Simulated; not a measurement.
Results of LDA (plane waves, PAW) for spinel ZnAl₂O₄.

Run with plane-wave cutoff 520 eV, 8×8×8 k mesh, Fermi–Dirac smearing 0.01 eV, scalar-relativistic PAW data made under PBE.

On both sides of the equilibrium volume: at 8.980 Å³/atom the pressure is 4.59 GPa and the direct gap at Γ 4.416 eV; at 9.347 Å³/atom they are -4.15 GPa and 4.108 eV. The fitted bulk modulus is 218 GPa.

Q: Work out the volume deformation potential of this gap and its pressure coefficient, in two ways.

A: a_V = dE_g/d ln V = (4.108 − 4.416)/ln(9.347/8.980) = -7.69 eV. Since dP = −B d ln V, dE_g/dP = −a_V/B = 35 meV/GPa. Straight from the pressures: (4.416 − 4.108)/(4.59 − (-4.15)) = 35 meV/GPa. At this level and over this range the gap at Γ widens under pressure.

Note: the bulk modulus comes from volumes at which shape and atoms were relaxed.

The program is a first-principles code.
